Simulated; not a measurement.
Data:

End structure of a slab of composition Si4Cl (10 atoms a cell, 14.4 Å from the lowest to the highest atom), built from the crystal Si of space group 227, at the in-plane lattice given:

```yaml
crystal:
  lattice:
    - [3.83959, 0.00000, 0.00000]
    - [1.91979, 3.32518, 0.00000]
    - [0.00000, 0.00000, 32.50000]
  atoms:
    - { symbol: Si, position: [0.33333, 0.33333, 0.30846] }
    - { symbol: Si, position: [0.66667, 0.66667, 0.33250] }
    - { symbol: Si, position: [0.66667, 0.66667, 0.40532] }
    - { symbol: Si, position: [0.00000, 0.00000, 0.42993] }
    - { symbol: Si, position: [0.00000, 0.00000, 0.50265] }
    - { symbol: Si, position: [0.33333, 0.33333, 0.52726] }
    - { symbol: Si, position: [0.33333, 0.33333, 0.60007] }
    - { symbol: Si, position: [0.66667, 0.66667, 0.62412] }
    - { symbol: Cl, position: [0.33333, 0.33333, 0.24461] }
    - { symbol: Cl, position: [0.66667, 0.66667, 0.68796] }
```

Model: 10-atom slab, 6x6x1 mesh, Fermi-Dirac 0.025 eV, dipole correction, single point; on the structure that PBE left; no spin, no spin-orbit, no U.

Question: Estimate the gap of the slab on its k-mesh that HSE06, at the PBE geometry returns for this input.

Answer: 1.48 eV

Question: What is the computed highest filled level below the top vacuum level (HSE06, at the PBE geometry)?

Answer: 6.22 eV
